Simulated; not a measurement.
## Cs2O2, pressure series

Base system: Cs₂O₂ (space group Immm, No. 71; a cell from a computed database, its experimental status unchecked; with O–O pairs, as in a peroxide).

Space group Immm (No. 71); a = 4.3777 Å, b = 6.5867 Å, c = 7.6433 Å, α = β = γ = 90.00°

| atom | site | symmetry | x | y | z |
|---|---|---|---|---|---|
| Cs | 4i | mm2 | 0.0000 | 0.0000 | 0.2571 |
| O | 4g | m2m | 0.0000 | 0.3855 | 0.0000 |
(The calculation used a cell of 4 atoms; values per cell refer to that cell.)

Cell and atoms are relaxed at each pressure.

The values are results of an electronic-structure code, PBE, PAW, cutoff 420 eV, spin-orbit coupling left out, earlier PAW set, not measurements.

```csv
variant,electron mass,shortest interatomic distance,band gap,density,smallest direct gap
base,"0.59 mₑ along a, 0.77 mₑ along b, 0.50 mₑ along c (off the special points)",1.508 Å,1.67 eV,4.49 g/cm³,1.73 eV
pressure −1 GPa,"0.58 mₑ along a, 1.1 mₑ along b, 0.51 mₑ along c (off the special points)",1.512 Å,1.53 eV,4.18 g/cm³,1.57 eV
pressure 0.3 GPa,"0.58 mₑ along a, 0.75 mₑ along b, 0.49 mₑ along c (off the special points)",1.507 Å,1.70 eV,4.55 g/cm³,1.77 eV
pressure 0.7 GPa,"0.58 mₑ along a, 0.72 mₑ along b, 0.49 mₑ along c (off the special points)",1.506 Å,1.74 eV,4.64 g/cm³,1.81 eV
pressure 1.5 GPa,"0.57 mₑ along a, 0.68 mₑ along b, 0.49 mₑ along c (off the special points)",…,…,…,…
pressure 3 GPa,"0.55 mₑ along a, 0.65 mₑ along b, 0.50 mₑ along c (off the special points)",1.499 Å,1.90 eV,5.02 g/cm³,1.97 eV
pressure 5 GPa,"0.51 mₑ along a, 0.53 mₑ along b, 0.52 mₑ along c (off the special points)",1.495 Å,1.99 eV,5.29 g/cm³,2.07 eV
pressure 7.5 GPa,"0.37 mₑ along a, 2.2 mₑ along b, 0.77 mₑ along c (at X)",1.489 Å,2.05 eV,5.58 g/cm³,2.16 eV
pressure 10 GPa,"0.33 mₑ along a, 2.9 mₑ along b, 0.77 mₑ along c (at X)",1.485 Å,2.02 eV,5.83 g/cm³,2.21 eV
```

Task: Complete the table.

Result: 
- pressure 1.5 GPa, shortest interatomic distance: 1.503 Å
- pressure 1.5 GPa, band gap: 1.80 eV
- pressure 1.5 GPa, density: 4.79 g/cm³
- pressure 1.5 GPa, smallest direct gap: 1.87 eV

Load acts through the strain it causes; cell and atoms are relaxed under it. Masses are band curvatures over ±0.01 Å⁻¹ around the edge. Stability against distortions was not tested. No other phases were tried under pressure.
